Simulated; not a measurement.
A computed series for HfS2: response to strain

The parent structure is HfS$_{2}$ in the CdI2 type structure (space group P-3m1, No. 164; a = 3.5475 Å, c = 5.5768 Å; layered, stacked along the Cartesian z axis). Axes: x lies along a and z along c of the hexagonal cell.

Strains are applied to the cell and any free atomic positions relax; under biaxial strain the out-of-plane vector relaxes too.

All numbers come from PBEsol-D3(BJ), PAW, 420 eV (no spin-orbit coupling).

```tsv
biaxial strain, plane normal [001], relaxed out of plane (%)	band gap (eV)
-3	0.19
-2.5	?
-2	0.28
-1.5	0.32
-1	0.36
-0.5	0.41
0	0.45
```

Fit E_g = E₀ + Dε (ε in %) to the rows shown and predict the withheld row.

Least squares on the printed values gives E₀ = 0.45 eV, D = 86.6 meV per % of strain (largest residual 0.00 eV); this predicts 0.23 eV, and the run gives 0.23 eV, in agreement.

Spin-orbit coupling, missing from the scalar runs, can matter with Hf. No phonon test of stability was made. The zero or small gap of HfS2 under biaxial strain −3.00 %, plane normal [001], relaxed out of plane, HfS2 under biaxial strain −2.50 %, plane normal [001], relaxed out of plane and HfS2 under biaxial strain −2.00 %, plane normal [001], relaxed out of plane can change with the level of theory.
